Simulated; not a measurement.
Results of r²SCAN-D4 (PAW) for antifluorite Na2O.

Settings: plane-wave cutoff 560 eV, 10×10×10 k mesh, Fermi–Dirac smearing 0.01 eV, scalar-relativistic PAW data made under PBE.

The direct gap at Γ against volume; x = 100 ln(V/13.771 Å³). One gap is withheld.

```json
[
 {"V (Å³/atom)": "12.944", "x": "-6.19", "gap (eV)": "2.919"},
 {"V (Å³/atom)": "13.220", "x": "-4.08", "gap (eV)": "2.826"},
 {"V (Å³/atom)": "13.495", "x": "-2.02", "gap (eV)": "2.738"},
 {"V (Å³/atom)": "13.771", "x": "0.00", "gap (eV)": "2.653"},
 {"V (Å³/atom)": "14.046", "x": "1.98", "gap (eV)": "2.572"},
 {"V (Å³/atom)": "14.322", "x": "3.92", "gap (eV)": "2.494"},
 {"V (Å³/atom)": "14.597", "x": "5.83", "gap (eV)": "?"}
]
```

**Question.** Fit a straight line to the rows shown, give the volume deformation potential and predict the withheld gap.

**Answer.** Means of the 6 rows: x̄ = -1.065, ȳ = 2.7003 eV. Σ(x − x̄)(y − ȳ) = -3.0053 and Σ(x − x̄)² = 71.524, so the slope is -0.0420 eV per unit of x, and dE_g/d ln V = -4.2 eV. At x = 5.83: 2.7003 + (-0.0420) × (5.83 − (-1.065)) = 2.411 eV. The run gives 2.419 eV, 0.008 eV above the line, as the curve bends the same way over all rows.
